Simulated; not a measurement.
## How the lattice parameter a of LiAlO2 (R-3m, No. 166; start mp-8001; the layered α phase, hexagonal axes) moves with the method

No measured value is used here.

```json
[
 {"level (code)": "LDA", "value (Å)": "2.772"},
 {"level (code)": "PBE", "value (Å)": "2.826"},
 {"level (code)": "PBE-D4", "value (Å)": "2.807"},
 {"level (code)": "r²SCAN", "value (Å)": "2.797"}
]
```

LDA, PBE, PBE-D4, r²SCAN: the relaxation could not lower the start's symmetry, so the cell can be a saddle point above a distorted one. The program's density-functional and Hartree–Fock values are scalar-relativistic unless marked +SOC, with PAW data made under PBE.

A start named mp-… is a Materials Project structure.

The program is an electronic-structure code.
